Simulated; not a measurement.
One hole is added to a 72-atom supercell of GaN (P6_3mc) at the PBE lattice constants (nearest periodic image 9.7 Å away), Γ point only, in the program (plane waves, PAW). It is computed spread over the relaxed neutral cell, and relaxed from a start on N (neighbours pushed out by 0.15 Å). No finite-size correction and no spin-orbit coupling are applied, the total moment is held at 1 μB, one start was tried, and the states were not tested for lower ones. Under PBE, r2SCAN the spread carrier fills degenerate band-edge levels in part. The HSE06 run is left out, since the program doubted its electronic state.

**Question.** Predict for PBE, r2SCAN whether the hole stays self-trapped, with the trapping energy and the site moment.

**Answer.** PBE: the carrier spreads out and no small polaron survives. r2SCAN: the carrier spreads out and no small polaron survives.

| functional | E(relaxed) − E(spread) (eV) | largest site moment (μB) | sites sharing the spin | largest ionic move (Å) |
|---|---|---|---|---|
| PBE | 0.00 | 0.02 (N) | 39.2 | 0.00 |
| r2SCAN | 0.00 | 0.03 (N) | 37.8 | 0.00 |

Processor time of the three steps on one machine, over the cheapest level (rough): PBE 1.0, r2SCAN 9.

The program is a first-principles code.
